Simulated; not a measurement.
We look at the energy of the free Zn(0001) sheet (cell A) over Zn (hcp, P6₃/mmc). Reaction: 2 Zn (hcp) → cell A. The sign is products less reactants. The value is per atom of the right-hand side.

Cell A: a sheet of composition Zn2 laid out as a (0001) plane of Zn (hcp, P6₃/mmc), 2 atoms, hexagonal cell of 2.64 Å (6.1 Å²), symmetry P-3m1, 2.5 Å thick under 16 Å of vacuum, in-plane vectors held at the crystal's; planes from bottom to top: Zn × 2; all atoms within 0.5 Å of the crystal's sites, so no reconstruction; a model cell; spin state with PBE: run without spin, k-point mesh 20×20×1.
```xyz
2
Lattice="2.6443 0.0000 0.0000 1.3222 2.2900 0.0000 0.0000 0.0000 18.5085" Properties=species:S:1:pos:R:3 pbc="T T T"
Zn     2.6443     1.5267     7.9868
Zn     0.0000     0.0000    10.5217
```

Reference: Zn (hcp, P6₃/mmc), 2 atoms in the cell, a perfect crystal on lattice vectors that match the other cells', k-point mesh 20×20×9 on the run's own vectors.

Computed with an electronic-structure code (plane waves, PAW), the program's default PAW set, cutoff 420 eV, 500 eV for r2SCAN. The structures are at rest with PBE, within the held lattices; other levels are single points on them. Neutral cells; Fermi-Dirac smearing of at most 0.10 eV in the solids, energies taken to zero width. The lattices are those relaxed with PBE or held as stated, so at other levels the solids can be strained, which adds to the spread. A dispersion term (D3(BJ), or D4 for r2SCAN) was computed beside these levels and is taken off wherever the name lacks it. Static lattices, no vibrational contributions. Cell A has symmetry P-3m1 and got no random move, so less symmetric positions, which may lie lower, weren't tried.

### Question
Predict the value from PBE.

### Answer
134 meV/atom, for 2 Zn (hcp) → cell A.

### Question
List the value at the remaining levels and say how far they part.

### Answer
| Method | value (meV/atom) | less PBE |
|---|---|---|
| r2SCAN | 175 | 41 |

The levels span 41 meV/atom, from PBE (134) to r2SCAN (175).

The program is a quantum-chemistry and plane-wave code.
